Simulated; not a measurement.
Take InSe in the beta-GaS type structure (space group P6_3/mmc, No. 194; a = 4.017 Å, c = 16.933 Å; layered, stacked along the Cartesian z axis) as the base.

The change: the layers are restacked (two layers a cell, second turned by 180° and shifted by a/√3 one way, start P6_3/mmc; a/√3 is a third of the long diagonal of a hexagonal layer's cell, and shifts in brackets are in units of the in-plane vectors) and relaxed.

Levels (PAW): r2SCAN+rVV10 (500 eV, no SOC); HSE06 (420 eV, scalar-relativistic without spin-orbit coupling).

The geometry is relaxed with r2SCAN+rVV10.

```
Item                     Value
---------------------  -------
r2SCAN+rVV10 band gap  0.74 eV
```

Q: What does HSE06 give at this geometry for the band gap?

A: The band gap increases by 0.35 eV (0.74 eV → 1.09 eV).

Single points use the geometry relaxed with r2SCAN+rVV10. No phonon test of stability was made.
